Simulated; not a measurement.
(Al,In)As: Al₃InAs₄

A 16-atom cell of (Al,In)As started in the zinc blende structure, site fractions Al 0.750, In 0.250, short-range order -0.11 among the nearest mixed sites of the first mixed sublattice (0 is random, a negative value favours unlike neighbours), space group Amm2 at the end, an ordered arrangement that its symmetry holds.

The mixing enthalpy is taken against the end members in the zinc blende type, relaxed in the same cell and mesh.

Levels used, each named beside its values: PBE (plane waves to 420 eV, PAW); PBE with spin-orbit coupling (plane waves to 420 eV, PAW). Geometries and values that name no level are of the first. Values not marked SOC have no spin–orbit coupling; PBE gaps are too small against experiment. Its k-point mesh 4×4×4, Fermi–Dirac width 0.01 eV.

The volume per atom is 24.87 Å³. The Al–As bonds (within 1.22 times the sum of covalent radii) comes out as 2.499 Å on average, from 2.459 to 2.527 (24) and the As–In bonds (within 1.22 times the sum of covalent radii) is 2.622 Å on average, from 2.611 to 2.633 (8). The mixing enthalpy per site of the mixed sublattice is 36 meV, the departure of the mean lattice parameter from Vegard's line comes out as under 0.15 %, inside the noise of the relaxations and the PBE gap over the mesh and listed points off it comes out as 0.97 eV. The PBE+SOC gap over the mesh and listed points off it is 0.91 eV.

```xyz
16
Lattice="0.0034 5.8406 5.8371 5.8405 0.0002 5.8404 5.8372 5.8405 0.0036" Properties=species:S:1:pos:R:3 pbc="T T T"
Al     0.0017     0.0005     0.0026
Al     2.9227     2.9217     0.0077
In     2.9217     0.0119     2.9226
Al     5.8360     2.9211     2.9213
Al     0.0054     2.9207     2.9244
Al     2.9211     5.8424     2.9234
Al     2.9200     2.9213     5.8383
In     5.8424     5.8516     5.8431
As     1.3978     1.5254     1.3994
As     4.3794     4.3826     1.4649
As     4.4449     1.5251     4.4469
As     7.3001     4.2503     4.3839
As     1.4629     4.3816     4.3809
As     4.3182     7.3657     4.3207
As     4.3833     4.2506     7.3014
As     7.3647     7.3663     7.3666
```
